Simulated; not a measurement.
What pressure 60 GPa does to NbN

Base system: NbN in the rock salt structure (space group Fm-3m, No. 225; a = 4.411 Å).

The change: a hydrostatic pressure of 60 GPa.

Computed with plane-wave PAW DFT at the r2SCAN level (unnamed code 500 eV), no spin-orbit coupling. Γ-centred 18×18×18 mesh, Fermi–Dirac width 0.05 eV.

- Volume per atom: 9.35 Å³ (base 10.73 Å³)
- Density: 9.50 g/cm³ (base 8.27 g/cm³)
- Lattice parameter a: 4.213 Å (base 4.411 Å)
- Shortest interatomic distance: 2.107 Å (base 2.206 Å)
- Enthalpy H = E + PV relative to the base's energy: +3.73 eV/atom
- Band gap: zero (base zero)

Load acts through the strain it causes; cell and atoms are relaxed under it. Stability against distortions was not tested. Competing high-pressure phases were not computed. All final runs are without spin polarisation.
